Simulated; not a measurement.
Base system: ZnSnAs$_{2}$ in the chalcopyrite structure (space group I-42d, No. 122; a = 5.8395 Å, c = 11.7375 Å). Axes: x, y, z lie along a, b, c of the conventional cell.

Structures relaxed with PBEsol, PAW, 420 eV (no spin-orbit coupling).

Base:

Simulated powder pattern, Cu Kα, λ = 1.54184 Å (kinematic, ideal powder, no thermal factors, no anomalous dispersion; the 8 strongest lines at most, above 2 %, up to 2θ = 90°):

| 2θ (°) | I/Imax (%) | hkl |
|---|---|---|
| 26.39 | 100 | (112) |
| 43.74 | 49 | (204) |
| 43.85 | 24 | (220) |
| 51.71 | 15 | (116) |
| 51.91 | 29 | (312) |
| 70.07 | 11 | (316) |
| 80.27 | 7.8 | (228) |
| 80.51 | 14 | (424) |

Now apply this change: biaxial strain +3.00 %, plane normal [001], relaxed out of plane (Cartesian); in-plane vectors clamped, the third vector and the atoms free.

After the change:

Simulated powder pattern, Cu Kα, λ = 1.54184 Å (kinematic, ideal powder, no thermal factors, no anomalous dispersion; the 8 strongest lines at most, above 2 %, up to 2θ = 90°):

| 2θ (°) | d (Å) | I/Imax (%) | hkl |
|---|---|---|---|
| 26.17 | 3.406 | 100 | (112) |
| 42.51 | 2.127 | 27 | (220) |
| 43.82 | 2.066 | 48 | (204) |
| 50.61 | 1.804 | 31 | (312) |
| 52.89 | 1.731 | 14 | (116) |
| 61.69 | 1.504 | 8.0 | (400) |
| 70.09 | 1.342 | 11 | (316) |
| 78.71 | 1.216 | 15 | (424) |

The indices refer to the base's conventional cell; one index is shown for lines that coincide.

No phonon test of stability was made. All final runs are without spin polarisation.
